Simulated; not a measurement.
## Ge on the Zn site (Ge_Zn) (wurtzite ZnO host)

All values below come from PBE, PAW (plane waves to 420 eV). The supercell holds 96 host sites (3×2×2 repeats of the orthorhombic cell), with a 2×2×2 shifted k-point sampling for the final energies. Site at the start: the Zn site. Charged cells carry a point-charge image correction with potential alignment at far atoms. Dielectric constants: PBE linear response of the host. Host gap at this level: 0.74 eV. These values are not converged in cell size to better than tenths of an eV. Levels are measured in PBE's own, too narrow, gap. Spin–orbit coupling is left out. Each state is the lowest found from its start.

Charges from +2 to −1 were run; one beyond them could lie lower near a band edge.

```csv
charge,moment (μB),largest move off a lattice site (Å),image correction with alignment (eV)
+2,not spin-polarised,0.19,0.76
+1*,quenched,0.19,–
0*,not spin-polarised,0.18,–
−1†,1.0,0.09,-0.01
```

* At this level the carrier isn't localised at the defect: at charge +1 electrons occupy the conduction band; at charge 0 electrons occupy the conduction band. Such a state is shallow or no state of the defect, and this cell gives it no level.

† Not settled in this cell, so no level is given: charge −1: level within 0.1 eV of a band edge or past it.

Starting moments that weren't kept: charge +1 began with 1 μB and ended with 0.0.

Flagged in the runs: a doubtful potential alignment, a host whose relaxation on this sampling wasn't shown to rest.
